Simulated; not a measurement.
Starting structure for H2 on monolayer 1H WS2, one in a 3x3 cell, started at the site 'over W at depth 1.6 Å'.

Host crystal: monolayer 1H WS2, with a band gap (PBE, scalar-relativistic without spin-orbit coupling).

```
CELL_PARAMETERS angstrom
      9.56220     0.00000     0.00000
     -4.78110     8.28111     0.00000
      0.00000     0.00000    22.50000
ATOMIC_POSITIONS crystal
  W  0.11111 0.22222 0.50000
  W  0.11111 0.55556 0.50000
  W  0.11111 0.88889 0.50000
  W  0.44444 0.22222 0.50000
  W  0.44444 0.55556 0.50000
  W  0.44444 0.88889 0.50000
  W  0.77778 0.22222 0.50000
  W  0.77778 0.55556 0.50000
  W  0.77778 0.88889 0.50000
  S  0.22222 0.11111 0.56983
  S  0.22222 0.44444 0.56983
  S  0.22222 0.77778 0.56983
  S  0.55556 0.11111 0.56983
  S  0.55556 0.44444 0.56983
  S  0.55556 0.77778 0.56983
  S  0.88889 0.11111 0.56983
  S  0.88889 0.44444 0.56983
  S  0.88889 0.77778 0.56983
  S  0.22222 0.11111 0.43017
  S  0.22222 0.44444 0.43017
  S  0.22222 0.77778 0.43017
  S  0.55556 0.11111 0.43017
  S  0.55556 0.44444 0.43017
  S  0.55556 0.77778 0.43017
  S  0.88889 0.11111 0.43017
  S  0.88889 0.44444 0.43017
  S  0.88889 0.77778 0.43017
  H  0.07137 0.22222 0.63383
  H  0.15085 0.22222 0.63383
```

The numbers are results of PBE with D3(BJ) dispersion (plane waves to 420 eV, PAW), not measurements.

Set-up: 29 atoms; mesh 2x2x1; 0.01 eV smearing; dipole correction on; 1 atoms held, the rest relaxed; no symmetry held; no spin, no spin-orbit, no U. Held atoms (counted from 1): 5.

### Question
Which atoms move most when this structure relaxes, how far, and what energy is gained?

### Answer
the energy falls by 0.77 eV. At the end no host atom lies within bonding distance. In D3-corrected PBE it is, or lies within 0.03 eV of, the lowest of the starts that converged. Moves over a fifth of the largest (Å, atoms counted from 1):

```
atom    Δx     Δy    Δz
----  ----  -----  ----
H28   0.01  -0.06  1.47
H29   0.00  -0.06  1.47
```

Path of the relaxation:

```csv
step,E − E_final (eV),largest force component (eV/Å)
1,0.765,0.914
3,0.251,0.347
4,0.137,0.216
6,0.028,0.069
7,0.011,0.048
9,0.001,0.126
10,0.000,0.004
12,0.000,0.002
```
